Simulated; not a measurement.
The reference is Sb$_{2}$Te$_{3}$ in the Bi2Te3 type structure (space group R-3m, No. 166).

```cif
data_Sb6Te9
_chemical_formula_sum 'Sb6 Te9'
_space_group_name_H-M_alt 'R-3m :H'
_space_group_IT_number 166
_space_group_name_Hall '-R 3 2"'
_cell_length_a 4.27610
_cell_length_b 4.27610
_cell_length_c 29.82483
_cell_angle_alpha 90.000
_cell_angle_beta 90.000
_cell_angle_gamma 120.000
loop_
_atom_site_label
_atom_site_type_symbol
_atom_site_symmetry_multiplicity
_atom_site_Wyckoff_symbol
_atom_site_fract_x
_atom_site_fract_y
_atom_site_fract_z
_atom_site_occupancy
Sb1 Sb 6 c 0.00000 0.00000 0.39906 1
Te1 Te 3 a 0.00000 0.00000 0.00000 1
Te2 Te 6 c 0.00000 0.00000 0.21017 1
```
(The calculation used a cell of 5 atoms; values per cell refer to that cell.)

The other end (x = 1) is Bi2Te3 (space group R-3m, No. 166): 33.66 Å³/atom, gap 0.26 eV.

The values are results of PBE-D3(BJ) (PAW, scalar-relativistic without spin-orbit coupling), not measurements.

Before the change:

The volume per atom is 31.49 Å³.

It is then changed as follows: Bi replaces 50.0 % of the Sb, ordered in a cell of 10 atoms (starting symmetry R-3m) and fully relaxed.

Tabulated Pauling electronegativity and covalent radius: Sb 2.05, 1.39 Å; Bi 2.02, 1.48 Å.

Starting cell:

```
CELL_PARAMETERS angstrom
     -4.32466     0.00000     0.00000
     -2.16233    -3.74526     0.00000
     -2.16233    -1.24842    20.10899
ATOMIC_POSITIONS crystal
  Bi 0.80047 0.80047 0.59859
  Sb 0.30047 0.30047 0.09859
  Sb 0.69953 0.69953 0.90141
  Bi 0.19953 0.19953 0.40141
  Te 0.00000 0.00000 0.00000
  Te 0.50000 0.50000 0.50000
  Te 0.89492 0.89492 0.31525
  Te 0.39492 0.39492 0.81525
  Te 0.60508 0.60508 0.18475
  Te 0.10508 0.10508 0.68475
```

### Question
Estimate the effect on the volume per atom.

### Answer
The volume per atom rises by 1.069 Å³ (31.49 Å³ → 32.55 Å³).

Each cell is one ordered arrangement of few atoms, which overstates ordering effects compared with a random alloy. With Bi, Sb and Te present, leaving out spin-orbit coupling can change the band edges. No phonon test of stability was made. The zero or small gap of BiSbTe3, Sb2Te3 and Bi2Te3 can change with the level of theory.
